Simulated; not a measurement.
Start of a relaxation of (Si,C) alloy cell CSi7 (hexagonal diamond (lonsdaleite) start), prepared with a machine-learned potential:

```xyz
16
Lattice="-3.6421 -0.0188 -6.0028 3.6421 -0.0188 -6.0028 3.6421 -6.3096 -0.0197" Properties=species:S:1:pos:R:3 pbc="T T T"
C      1.8211    -1.0200    -5.7712
Si    -1.8211    -1.0629    -5.5357
Si     3.6700    -4.2305    -5.5826
Si    -0.0279    -4.2305    -5.5826
Si     0.1855    -1.9904    -6.3112
Si     3.4566    -1.9904    -6.3112
Si     1.8210    -5.2734    -6.4685
Si     5.4632    -5.4865    -6.5397
Si    -0.0491    -2.1109    -8.6317
Si     0.0491    -2.0921    -2.6289
Si     1.8211    -5.3265    -8.7882
C      1.8210    -5.3346    -2.5133
Si     1.8211    -1.0575    -3.7924
Si     1.8210    -0.8585    -9.2357
Si     3.3838    -4.3469    -3.2535
Si     3.9004    -4.3657    -9.2564
```

Level of theory: r2SCAN (plane waves to 500 eV, PAW). Spin–orbit coupling is left out. Its k-point mesh 4×4×4, Fermi–Dirac width 0.01 eV.

Held fixed: nothing of the cell; free forces relaxed under 0.03 eV/Å.

Question: What does it relax into, and how much energy is released?

Answer: The energy falls by 0.128 eV, and the end has space group Cm, which the start had and the run cannot lower.

```xyz
16
Lattice="-3.6426 -0.0421 -6.0032 3.6426 -0.0421 -6.0032 3.6426 -6.3026 -0.0442" Properties=species:S:1:pos:R:3 pbc="T T T"
C      1.8213    -1.0347    -5.7646
Si    -1.8213    -1.0759    -5.5083
Si     3.5921    -4.2548    -5.6378
Si     0.0505    -4.2548    -5.6378
Si     0.1718    -2.0031    -6.3004
Si     3.4707    -2.0031    -6.3004
Si     1.8213    -5.3500    -6.5243
Si     5.4638    -5.4586    -6.5286
Si    -0.0715    -2.1459    -8.6465
Si     0.0715    -2.1039    -2.6432
Si     1.8213    -5.3467    -8.8122
C      1.8213    -5.3380    -2.5315
Si     1.8213    -1.0526    -3.7722
Si     1.8213    -0.9065    -9.2234
Si     3.3915    -4.3616    -3.2855
Si     3.8936    -4.4037    -9.2887
```
